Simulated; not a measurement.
Take GaN in the wurtzite structure (space group P6_3mc, No. 186; a = 3.219 Å, c = 5.244 Å) as the base. Axes: x lies along a and z along c of the hexagonal cell.

Level of theory: plane-wave PAW DFT at the PBE level (unnamed code 420 eV), without spin-orbit coupling, earlier PAW set.

For the base:

The electron mass is 0.14 mₑ along c, 0.16 mₑ across (at Γ). The valence-band top at Γ is 0.00, 0.00, -0.04 eV and the shortest interatomic distance comes out as 1.967 Å.

Modification: uniaxial stress, 1 GPa compression along x, with the cell and atoms free to relax against it.

### Question
Estimate the effect on the electron mass.

### Answer
The electron mass goes from 0.14 mₑ along c, 0.16 mₑ across (at Γ) to 0.14 mₑ along z, 0.16 mₑ across (at Γ).

### Question
What happens to the valence-band top at Γ?

### Answer
The valence-band top at Γ (three highest levels, from the VBM) changes from 0.00, 0.00, -0.04 eV to 0.00, -0.03, -0.06 eV.

### Question
What happens to the shortest interatomic distance?

### Answer
The shortest interatomic distance falls by 0.002 Å to 1.965 Å.

### Question
Estimate the effect on the strain response.

### Answer
The strain response (xx, yy, zz) comes out as (−0.36, +0.11, +0.06) %.

The levels and masses belong to the bands next to the band gap. Effective masses come from finite differences of ±0.01 Å⁻¹. Stability under load was not tested beyond the relaxation.
